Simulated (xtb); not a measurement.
xtb 6.7.1, GFN1-xTB: Ba(amdMe)(nacnac) (CC1=CC(C)=[N](C)->[Ba]2([N]1C)[N](C)C(C)=[N]->2C), 38 atoms. The geometry is a generated start, not checked to be a minimum at this level.

```
Property                                                                                                        Value
------------------------  -------------------------------------------------------------------------------------------
method                                                                                                       GFN1-xTB
--acc                                                                                                     1 (default)
--etemp (K)                                                                                             300 (default)
detailed input (--input)  none: ANC optimiser, Lindh (1995) Hessian, microcycle=20, maxdispl=1.0, hlow=0.01 (default)
basis functions                                                                                                   114
valence electrons                                                                                                  88
```

The structure is relaxed from this start with --opt LEVEL for the levels crude, sloppy, loose, lax, normal, tight, vtight, extreme, once each. Up to the end of the extreme run atoms move by at most 1.2 Å along an axis.

### Question
Choose the cheapest level whose final energy lies within 1 meV of that of extreme.

### Answer
vtight: 118 cycles against 122, ending 0.0055 meV above.

```csv
level,cycles,energy above the extreme run (meV),gradient norm (eV/Å)
crude,7,92,0.21
sloppy,11,77,0.16
loose,20,57,0.11
lax,46,6.5,0.059
normal,56,3.8,0.016
tight,67,3.1,0.0076
vtight,118,under 0.01,0.0019
extreme,122,—,0.0021
```
